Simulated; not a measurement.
A thermal frame of KZnF3 (cubic perovskite), cell K8Zn8F24, begun in the crystal structure [in the run: it stayed crystalline; mean temperature 808 K (target 860 K); density 3.50 g/cm³, volume +15 % from the start crystal's; mean pressure -0.7 GPa against a target of 0], from MD with PBE at 860 K. All values below come from PBE (plane waves, PAW).

* **plane-wave cutoff**: 420 eV
* **k-points**: Γ only
* **Fermi-Dirac width**: 0.074 eV
* **spin**: not polarised; no spin-orbit coupling

A check of the k-sampling: on the last frame of the same run a denser mesh moved the PBE forces by 0.010 eV/Å rms, the static pressure by 0.02 GPa and the free energy by 1 meV/atom.

```
CELL_PARAMETERS angstrom
      8.49437     0.00000     0.00000
      0.00000     8.49437     0.00000
      0.00000     0.00000     8.49437
ATOMIC_POSITIONS crystal
  F  0.24223 0.01380 0.21340
  F  0.95744 0.23521 0.26632
  F  0.18363 0.25931 0.01327
  K  0.96519 0.97631 0.95383
  Zn 0.20334 0.25135 0.22409
  F  0.22188 0.98476 0.73614
  F  0.99181 0.25914 0.71158
  F  0.22242 0.24823 0.47600
  K  0.96479 0.97130 0.46464
  Zn 0.22623 0.27316 0.70877
  F  0.21757 0.50640 0.25002
  F  0.97117 0.76389 0.18661
  F  0.18075 0.78457 0.94713
  K  0.96212 0.48063 0.00330
  Zn 0.19245 0.76905 0.19699
  F  0.22765 0.49887 0.74927
  F  0.96624 0.74004 0.71432
  F  0.20125 0.79373 0.45235
  K  0.02738 0.48717 0.46511
  Zn 0.23334 0.74313 0.74925
  F  0.73979 0.01016 0.15948
  F  0.49534 0.24422 0.19291
  F  0.77960 0.26513 0.94887
  K  0.47851 0.99676 0.97697
  Zn 0.71522 0.24495 0.22393
  F  0.71889 0.00675 0.73250
  F  0.46311 0.28351 0.73288
  F  0.70996 0.23095 0.47367
  K  0.49165 0.01749 0.44833
  Zn 0.73014 0.25068 0.73019
  F  0.68866 0.49484 0.20403
  F  0.49838 0.76431 0.17169
  F  0.73239 0.71010 0.96293
  K  0.47047 0.50909 0.01927
  Zn 0.72657 0.74170 0.19465
  F  0.73614 0.50647 0.69580
  F  0.49038 0.75072 0.71991
  F  0.73485 0.76661 0.42309
  K  0.46170 0.53732 0.47389
  Zn 0.73819 0.75200 0.71921
```

Task: Give the forces on atoms 1, 2, 6, 8, 9, 15, 16, 17, 19, 22, 26, 29, 33, 34, 36, 37 (eV/Å), the static pressure (no kinetic part), the Kohn-Sham gap at the supercell's Γ point.

Result: 
| atom | Fx Fy Fz |
|---|---|
| F1 | -0.131 -0.662 -0.047 |
| F2 | 0.110 0.455 -0.240 |
| F6 | 0.287 0.327 -0.307 |
| F8 | 0.415 0.088 -0.808 |
| K9 | 0.004 0.515 0.168 |
| Zn15 | 1.276 0.462 1.103 |
| F16 | 0.001 1.282 -0.157 |
| F17 | 0.334 0.189 -0.235 |
| K19 | -1.095 0.267 0.663 |
| F22 | -1.061 -0.080 0.082 |
| F26 | 0.065 -0.392 -0.129 |
| K29 | -0.324 -0.256 0.164 |
| F33 | 0.187 0.297 -0.402 |
| K34 | -0.218 -0.381 -0.828 |
| F36 | -0.165 -0.157 -0.147 |
| F37 | -0.334 -0.065 -0.091 |
- static pressure (no kinetic part): -1.00 GPa
- Kohn-Sham gap at the supercell's Γ point: 3.25 eV
